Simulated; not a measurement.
A structure of Au-slab on hBN (a run towards one local minimum of the spacing) (the planes next to the gap being B/N below and Au above; layers strained to one cell) off equilibrium:

```yaml
crystal:
  lattice:
    - [7.52646, 0.00000, 0.00000]
    - [-3.76323, 6.51810, 0.00000]
    - [0.00000, 0.00000, 28.20100]
  atoms:
    - { symbol: B, position: [0.11111, 0.22222, 0.31914] }
    - { symbol: B, position: [0.11111, 0.55556, 0.31914] }
    - { symbol: B, position: [0.11111, 0.88889, 0.31914] }
    - { symbol: B, position: [0.44444, 0.22222, 0.31914] }
    - { symbol: B, position: [0.44444, 0.55556, 0.31914] }
    - { symbol: B, position: [0.44444, 0.88889, 0.31914] }
    - { symbol: B, position: [0.77778, 0.22222, 0.31914] }
    - { symbol: B, position: [0.77778, 0.55556, 0.31914] }
    - { symbol: B, position: [0.77778, 0.88889, 0.31914] }
    - { symbol: N, position: [0.22222, 0.11111, 0.31914] }
    - { symbol: N, position: [0.22222, 0.44444, 0.31914] }
    - { symbol: N, position: [0.22222, 0.77778, 0.31914] }
    - { symbol: N, position: [0.55556, 0.11111, 0.31914] }
    - { symbol: N, position: [0.55556, 0.44444, 0.31914] }
    - { symbol: N, position: [0.55556, 0.77778, 0.31914] }
    - { symbol: N, position: [0.88889, 0.11111, 0.31914] }
    - { symbol: N, position: [0.88889, 0.44444, 0.31914] }
    - { symbol: N, position: [0.88889, 0.77778, 0.31914] }
    - { symbol: Au, position: [0.23810, 0.04762, 0.42906] }
    - { symbol: Au, position: [0.38095, 0.47619, 0.42906] }
    - { symbol: Au, position: [0.52381, 0.90476, 0.42906] }
    - { symbol: Au, position: [0.66667, 0.33333, 0.42906] }
    - { symbol: Au, position: [0.80952, 0.76190, 0.42906] }
    - { symbol: Au, position: [0.95238, 0.19048, 0.42906] }
    - { symbol: Au, position: [0.09524, 0.61905, 0.42906] }
    - { symbol: Au, position: [0.42857, 0.28572, 0.51300] }
    - { symbol: Au, position: [0.57143, 0.71429, 0.51300] }
    - { symbol: Au, position: [0.71429, 0.14286, 0.51300] }
    - { symbol: Au, position: [0.85714, 0.57143, 0.51300] }
    - { symbol: Au, position: [0.00000, 0.00000, 0.51300] }
    - { symbol: Au, position: [0.14286, 0.42857, 0.51300] }
    - { symbol: Au, position: [0.28571, 0.85714, 0.51300] }
    - { symbol: Au, position: [0.47619, 0.09524, 0.59694] }
    - { symbol: Au, position: [0.61905, 0.52381, 0.59694] }
    - { symbol: Au, position: [0.76191, 0.95238, 0.59694] }
    - { symbol: Au, position: [0.90476, 0.38095, 0.59694] }
    - { symbol: Au, position: [0.04762, 0.80952, 0.59694] }
    - { symbol: Au, position: [0.19048, 0.23810, 0.59694] }
    - { symbol: Au, position: [0.33333, 0.66667, 0.59694] }
    - { symbol: Au, position: [0.23810, 0.04762, 0.68088] }
    - { symbol: Au, position: [0.38095, 0.47619, 0.68088] }
    - { symbol: Au, position: [0.52381, 0.90476, 0.68088] }
    - { symbol: Au, position: [0.66667, 0.33333, 0.68088] }
    - { symbol: Au, position: [0.80952, 0.76190, 0.68088] }
    - { symbol: Au, position: [0.95238, 0.19048, 0.68088] }
    - { symbol: Au, position: [0.09524, 0.61905, 0.68088] }
```

Calculation: PBE+D3(BJ) (plane waves to 420 eV, PAW). Scalar-relativistic, without spin–orbit coupling. Its k-point mesh 5×5×1, Fermi–Dirac width 0.05 eV. A dipole correction is on.

### Question
What forces act on the atoms (eV/Å, in the order given)?

### Answer
```json
[
 {"atom": "B1", "Fx": "-0.004", "Fy": "0.052", "Fz": "0.096"},
 {"atom": "B2", "Fx": "-0.009", "Fy": "-0.001", "Fz": "0.147"},
 {"atom": "B3", "Fx": "0.047", "Fy": "-0.023", "Fz": "0.096"},
 {"atom": "B4", "Fx": "0.051", "Fy": "0.031", "Fz": "0.082"},
 {"atom": "B5", "Fx": "0.006", "Fy": "-0.008", "Fz": "0.147"},
 {"atom": "B6", "Fx": "0.004", "Fy": "0.009", "Fz": "0.147"},
 {"atom": "B7", "Fx": "-0.052", "Fy": "0.029", "Fz": "0.082"},
 {"atom": "B8", "Fx": "0.001", "Fy": "-0.060", "Fz": "0.082"},
 {"atom": "B9", "Fx": "-0.043", "Fy": "-0.029", "Fz": "0.096"},
 {"atom": "N10", "Fx": "-0.003", "Fy": "-0.017", "Fz": "-0.181"},
 {"atom": "N11", "Fx": "0.007", "Fy": "-0.031", "Fz": "-0.257"},
 {"atom": "N12", "Fx": "-0.030", "Fy": "0.009", "Fz": "-0.257"},
 {"atom": "N13", "Fx": "0.006", "Fy": "0.018", "Fz": "-0.258"},
 {"atom": "N14", "Fx": "0.012", "Fy": "-0.014", "Fz": "-0.258"},
 {"atom": "N15", "Fx": "0.023", "Fy": "0.021", "Fz": "-0.257"},
 {"atom": "N16", "Fx": "0.017", "Fy": "0.006", "Fz": "-0.181"},
 {"atom": "N17", "Fx": "-0.018", "Fy": "-0.003", "Fz": "-0.258"},
 {"atom": "N18", "Fx": "-0.013", "Fy": "0.012", "Fz": "-0.181"},
 {"atom": "Au19", "Fx": "0.013", "Fy": "-0.001", "Fz": "-0.257"},
 {"atom": "Au20", "Fx": "0.005", "Fy": "0.016", "Fz": "-0.247"},
 {"atom": "Au21", "Fx": "-0.016", "Fy": "-0.004", "Fz": "-0.247"},
 {"atom": "Au22", "Fx": "0.000", "Fy": "0.000", "Fz": "-0.215"},
 {"atom": "Au23", "Fx": "-0.008", "Fy": "-0.011", "Fz": "-0.257"},
 {"atom": "Au24", "Fx": "-0.005", "Fy": "0.012", "Fz": "-0.257"},
 {"atom": "Au25", "Fx": "0.012", "Fy": "-0.012", "Fz": "-0.247"},
 {"atom": "Au26", "Fx": "-0.002", "Fy": "-0.002", "Fz": "0.211"},
 {"atom": "Au27", "Fx": "0.003", "Fy": "0.000", "Fz": "0.205"},
 {"atom": "Au28", "Fx": "0.003", "Fy": "-0.001", "Fz": "0.211"},
 {"atom": "Au29", "Fx": "-0.001", "Fy": "0.003", "Fz": "0.211"},
 {"atom": "Au30", "Fx": "0.000", "Fy": "0.000", "Fz": "0.205"},
 {"atom": "Au31", "Fx": "-0.001", "Fy": "-0.003", "Fz": "0.205"},
 {"atom": "Au32", "Fx": "-0.002", "Fy": "0.002", "Fz": "0.205"},
 {"atom": "Au33", "Fx": "0.001", "Fy": "0.001", "Fz": "-0.223"},
 {"atom": "Au34", "Fx": "0.001", "Fy": "-0.001", "Fz": "-0.223"},
 {"atom": "Au35", "Fx": "0.001", "Fy": "0.000", "Fz": "-0.223"},
 {"atom": "Au36", "Fx": "-0.001", "Fy": "0.000", "Fz": "-0.223"},
 {"atom": "Au37", "Fx": "-0.001", "Fy": "0.000", "Fz": "-0.223"},
 {"atom": "Au38", "Fx": "0.000", "Fy": "-0.001", "Fz": "-0.223"},
 {"atom": "Au39", "Fx": "0.000", "Fy": "0.000", "Fz": "-0.227"},
 {"atom": "Au40", "Fx": "0.000", "Fy": "0.000", "Fz": "0.423"},
 {"atom": "Au41", "Fx": "0.000", "Fy": "0.000", "Fz": "0.422"},
 {"atom": "Au42", "Fx": "0.000", "Fy": "0.000", "Fz": "0.422"},
 {"atom": "Au43", "Fx": "0.000", "Fy": "0.000", "Fz": "0.422"},
 {"atom": "Au44", "Fx": "0.000", "Fy": "0.000", "Fz": "0.423"},
 {"atom": "Au45", "Fx": "0.000", "Fy": "0.000", "Fz": "0.423"},
 {"atom": "Au46", "Fx": "0.000", "Fy": "0.000", "Fz": "0.422"}
]
```
